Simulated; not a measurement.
Antifluorite Rb₂S was calculated with r²SCAN-D4 (plane waves, PAW).

Run with plane-wave cutoff 560 eV, 8×8×8 k mesh, Fermi–Dirac smearing 0.01 eV, scalar-relativistic PAW data made under PBE.

The cell is scaled about its equilibrium volume:

```csv
V (Å³/atom),P (GPa),direct gap at Γ (eV),smallest gap on the k mesh (eV)
36.392,1.27,2.977,2.509
37.167,0.80,2.902,2.465
37.941,0.38,2.831,2.422
38.715,0.00,2.763,2.380
39.490,-0.34,2.697,2.339
40.264,-0.64,2.634,2.299
41.038,-0.92,2.574,2.260
```

The fundamental gap (2.38 eV at the equilibrium volume, with added k points) lies elsewhere than Γ–Γ.

Spin–orbit coupling is not included.
